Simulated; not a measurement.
The starting structures come from a database of crystals and need not be the phases stable at ambient conditions.

Data:

```
CELL_PARAMETERS angstrom
      4.00239     0.00000     0.00000
      0.00000     6.57780     0.00000
      2.00120     0.00000     3.46617
ATOMIC_POSITIONS crystal
  Al 0.33333 0.99932 0.33333
  Al 0.66667 0.49932 0.66667
  As 0.33333 0.62468 0.33333
  As 0.66667 0.12468 0.66667
```

Space group of this cell: P6_3mc, wurtzite. The cell is taken as given.

These are PBEsol (plane waves, PAW) values and carry that method's errors.

The current runs along the normal of the first two printed vectors; no spin-orbit coupling. Scaled by the factor s: all lengths (ions clamped). The meshes follow the cell: 10×6×10 and 8×6 across at s = 0.98, 10×6×10 and 8×6 across at s = 1.00, 8×6×8 and 8×6 across at s = 1.02.

| s | mean pressure (GPa) | slowest mid-gap decay constant κ (1/Å) |
|---|---|---|
| 0.98 | 5.1 | 0.137 |
| 1.00 | 0.1 | 0.117 |
| 1.02 | -3.7 | ? |

Task: Take the slope of the slowest mid-gap decay constant κ against ln s from the two given rows, extrapolate to s = 1.02, and say what the run there gives.

Result: Slope = (0.137 − 0.117) / ln 0.98 = -0.990 1/Å. The line gives 0.117 + (-0.990) × ln 1.02 = 0.097 1/Å. The run gives 0.094 1/Å, 0.003 1/Å under the line, 17 % of the predicted step.
